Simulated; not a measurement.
The reference is GaN in the zinc blende structure (space group F-43m, No. 216; a = 4.549 Å). Axes: x, y, z lie along the cube axes.

Level of theory: PBE (PAW, no spin-orbit coupling), earlier PAW set.

Strains are applied to the cell and any free atomic positions relax; under biaxial strain the out-of-plane vector relaxes too.

One change was made to it. Results:

```csv
quantity,base,after
"valence-band top at Γ (three highest levels, from the VBM)","0.00, 0.00, 0.00 eV","0.00, 0.00, -0.09 eV"
shortest interatomic distance,1.970 Å,1.982 Å
band gap,1.54 eV,1.39 eV
```

Task: Which of these changes matches the shifts?
A) uniaxial strain ε_xx = +0.53 %
B) biaxial strain +0.59 %, plane normal [001], relaxed out of plane
C) uniaxial strain ε_xx = +1.91 %

Result: C, uniaxial strain ε_xx = +1.91 %. For comparison, the band gap in the other runs: uniaxial strain ε_xx = +0.53 % gives 1.50 eV; biaxial strain +0.59 %, plane normal [001], relaxed out of plane gives 1.47 eV.

Gaps are Kohn–Sham eigenvalue differences; semilocal functionals usually give less than the measured gap. Whether these cells are dynamically stable was not tested. This is not the structure that GaN has at room temperature and ambient pressure.
